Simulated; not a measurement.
Run on HgF (I4/mmm, 4 atoms in the cell): relaxation of cell and atoms.

Level of theory: PBEsol, PAW files made with PBE (plane waves).

```yaml
crystal:
  lattice:
    - [-1.79874, 1.79874, 5.42997]
    - [1.79874, -1.79874, 5.42997]
    - [1.79874, 1.79874, -5.42997]
  atoms:
    - { symbol: Hg, position: [0.88452, 0.88452, 0.00000] }
    - { symbol: Hg, position: [0.11548, 0.11548, 0.00000] }
    - { symbol: F, position: [0.68815, 0.68815, 0.00000] }
    - { symbol: F, position: [0.31185, 0.31185, 0.00000] }
```

Reference input (self-consistent single point, DFT, PBEsol, plane waves, PAW files made with PBE): kpoints.mp_grid.grid = 9 9 9; hamiltonian.xc = pbesol; hamiltonian.pseudopotentials = {kind: paw} (an earlier, softer set of the program's PAW files); scf.occupations.method = fixed. This run's input differs from it in these lines:

```diff
@@ -21,2 +21,4 @@
     method: fixed
+relax:
+  cell: {}
 output:
```

Output (repeated stretches shortened):

```
   [... SCF lines of the steps left out ...]
relax step   1: F+E_penalty+E_count = -28939.94801282 eV  Δ(F+E_penalty+E_count) = +0.000e0 eV  max|allowed force component| = 5.581e-2 eV/Å  Δτ_max = 0.0000 Å  P = +2.297 GPa  Ω = 70.274 Å³  (10 SCF iters, dr2 threshold 1.00e-7 eV, accepted)
relax step   2: F+E_penalty+E_count = -28939.95338170 eV  Δ(F+E_penalty+E_count) = -5.369e-3 eV  max|allowed force component| = 4.398e-2 eV/Å  Δτ_max = 0.0233 Å  P = -1.090 GPa  Ω = 73.952 Å³  energy of the carried Pulay correction = -5.722e-3 eV  [...]
   [... lines left out ...]
relax step   8: F+E_penalty+E_count = -28939.96645040 eV  Δ(F+E_penalty+E_count) = +2.965e-4 eV  max|allowed force component| = 3.887e-4 eV/Å  Δτ_max = 0.0018 Å  P = +0.025 GPa  Ω = 73.552 Å³  energy of the carried Pulay correction = -5.750e-4 eV  [...]
relax step   9: F+E_penalty+E_count = -28939.96703446 eV  Δ(F+E_penalty+E_count) = -5.841e-4 eV  max|allowed force component| = 4.595e-4 eV/Å  Δτ_max = 0.0000 Å  P = +0.031 GPa  Ω = 73.552 Å³  stress off target by 4.22e-2 GPa  SCF on the basis [...]
basis re-selected at this cell: Δ(F+E_penalty+E_count) = -5.841e-4 eV, ΔP = +0.006 GPa vs the last step
the relaxation is at rest under the 16 symmetry operations that the run kept from its start: a minimum is not shown …
Free energy (F): -28939.967034 eV
Internal energy: -28939.967034 eV  (E = F + TS)
E sigma→0 (E₀):  -28939.967034 eV
Fermi energy:    7.676925 eV
--- Forces (eV/Å), atoms counted from 1 ---
  atom   1  Hg     0.00000000     0.00000000    -0.00024536
  atom   2  Hg    -0.00000000     0.00000000     0.00024536
   [... lines left out ...]
  cell:  # Å, volume = 73.5521 Å³
   [... lines left out ...]
  atoms:
    - { symbol: Hg, position: [0.8839051957127437, 0.8839051957127437, 5.145379745459939e-34] }
    - { symbol: Hg, position: [0.11609480428725592, 0.11609480428725592, 3.0046812758844217e-34] }
    - { symbol: F, position: [0.6879979962607763, 0.6879979962607763, -2.0230451600112322e-34] }
    - { symbol: F, position: [0.31200200373922377, 0.31200200373922377, -4.0807283832035276e-34] }
```

The run converged. 

Summary of the result:
```
Property                                                                                                                  Result
------------------------------------------------  ------------------------------------------------------------------------------
Free energy E − TS (on the zero of these files)                                                                   -28939.9670 eV
Top of the valence band (on the code's own zero)                                                                         7.68 eV
Gap on the k-point mesh                                                                                                  1.76 eV
Pressure                                                                                                                0.03 GPa
Final cell                                        a = 6.0304 Å, b = 6.0304 Å, c = 6.0304 Å, α = 144.50°, β = 144.50°, γ = 51.08°
Final volume per atom                                                                                                   18.39 Å³
Relaxation steps                                                                                                               9
```

The starting cell comes from a database of computed structures (which also holds hypothetical and non-ambient phases and stackings), without a prior relaxation at this level. Its lattice was rescaled by a random factor within 2.5 % of one. Spin-orbit coupling is off. The relaxation keeps the symmetry of its start, so its end need not be a minimum. The program's pressure includes its estimate of the finite-basis (Pulay) stress.

Cost on one core of a shared machine: roughly 50 s.

Keys are those of the program.
